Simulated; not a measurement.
Take GaS (space group P6_3/mmc, No. 194; layered, stacked along the Cartesian z axis) as the base.

GaS has the hexagonal space group P6₃/mmc (No. 194), Pearson symbol hP8. Cell: a = b = 3.5793 Å, c = 15.5652 Å, α = β = 90.00°, γ = 120.00°. Ga on 4f is coordinated by 3 S at 2.328 Å (trigonal pyramidal). S on 4f is surrounded by 3 Ga at 2.328 Å (trigonal pyramidal). (Neighbours: up to the widest gap in distance over summed covalent radii, below 1.35, at either atom; cation-cation and far metal-metal contacts left out.)

All numbers come from r2SCAN+rVV10/PAW, spin-orbit coupling left out.

Base values:

The valley order comes out as M (1/2, 0, 0) 1.86 eV; K (1/3, 1/3, 0) 2.00 eV; Γ 2.24 eV.

The change: electron doping at 3.0×10^21 cm⁻³ (0.518 per cell), with a uniform compensating background at fixed cell and a 300 K Fermi–Dirac width.

What happens to the valley order?

The valley order (the lowest conduction-band minima on the path, energy above the VBM, named in the base's zone) becomes M (1/2, 0, 0) 1.87 eV; K (1/3, 1/3, 0) 1.95 eV; Γ 2.28 eV (base: M (1/2, 0, 0) 1.86 eV; K (1/3, 1/3, 0) 2.00 eV; Γ 2.24 eV).

Carriers are added with a uniform compensating background; total energy and stress of such cells depend on the potential's zero and are not compared; many-body gap narrowing is missing at this level. No phonon test of stability was made.
